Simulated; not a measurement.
Take ZrN in the rock salt structure (space group Fm-3m, No. 225; a = 4.586 Å) as the base.

Method: Kohn–Sham DFT with the r2SCAN functional, run with PAW and 500 eV plane waves, no spin-orbit coupling.

For the base:

```
Item                   Value
-------------------  -------
Lattice parameter a  4.586 Å
```

Perturbation: cell and atoms relaxed at a pressure of 75 GPa.

What does the calculation give for the lattice parameter a after the change?

The lattice parameter a falls by 0.283 Å, from 4.586 Å to 4.303 Å.

Load acts through the strain it causes; cell and atoms are relaxed under it. No phonon test of stability was made. No other phases were tried under pressure. All final runs are without spin polarisation. An odd electron count without spin: ZrN.
